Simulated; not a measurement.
Defect: Al-vacancy pair (Al on one host Ir site, one Ir site vacant) in fcc Ir, neutral cell. The step: a nearby Ir atom hops onto the vacant site (Al-vacancy distance between ideal sites 2.74 → 4.74 Å); the atom moves 2.70 Å along (0.49, -0.49, 0.00) of the unit cell; the moving atom starts with neighbours 2 Ir at 2.71, 3 Ir at 2.73, 5 Ir at 2.74, Ir at 2.75 Å and ends with Al at 2.77; 2 Ir at 2.70, 2 Ir at 2.72, 4 Ir at 2.74, Ir at 2.75, Ir at 2.77 Å. DFT values are from the program (plane-wave PAW, 420 eV unless said) in a cell of 32 host sites, spin-restricted, static, with no finite-size correction. Forms of the defect that were not tried may lie lower. The start lies 0.14 eV above the end of the hop (PBE, 2×2×2 mesh). For the PBE band: the saddle point's order was not checked.

```tsv
Level	Forward barrier (eV)	Cost of the band or of the saddle's single point
CHGNet universal potential (has no charge state), its own band	0.76	-
PBE, a 2×2×2 k-point mesh shifted by half a step, band relaxed	2.27	very roughly 60 core-minutes
PBE, a 4×4×4 k-point mesh shifted by half a step, same geometries	2.48	very roughly 11 core-minutes
r2SCAN at 500 eV, a 2×2×2 k-point mesh shifted by half a step, same geometries	2.23	very roughly 4 core-minutes
```

The program is an electronic-structure code.
